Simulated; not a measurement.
rock salt SrTe, (110) cell, strained to NaI (held in plane at the lattice of NaI): strain -2.83 and -2.83 % in plane, +1.98 % along the normal after relaxing.

```yaml
crystal:
  lattice:
    - [4.61741, 0.00000, 0.00000]
    - [0.00000, 6.53000, 0.00000]
    - [0.00000, 0.00000, 4.84580]
  atoms:
    - { symbol: Sr, position: [0.00000, 0.00000, 0.00000] }
    - { symbol: Te, position: [0.00000, 0.50000, 0.00000] }
    - { symbol: Sr, position: [0.50000, 0.50000, 0.50000] }
    - { symbol: Te, position: [0.50000, 0.00000, 0.50000] }
```

Values marked by level come from PBE (plane waves to 420 eV, PAW); r2SCAN (plane waves to 500 eV, PAW); PBE with spin-orbit coupling (plane waves to 420 eV, PAW); HSE06 (plane waves to 420 eV, PAW). Geometries and values that name no level are of the first. Values not marked SOC have no spin–orbit coupling. Its k-point mesh 7×5×7, Fermi–Dirac width 0.01 eV. HSE06 ran on meshes of its own (4×3×4); its edges and gaps are taken over the mesh and over extra points off it, mostly where PBE has its edges.

All levels ran on one geometry.

| level | mesh | gap (eV) | valence edge over the mean potential (eV) | conduction edge (eV) |
|---|---|---|---|---|
| PBE | 7×5×7 | 1.57 | 2.39 | 3.95 |
| r2SCAN | 7×5×7 | 1.96 | 2.16 | 4.13 |
| HSE06 | 4×3×4 | 2.28 | 1.90 | 4.18 |
| PBE+SOC | 7×5×7 | 1.32 | 2.63 | 3.95 |
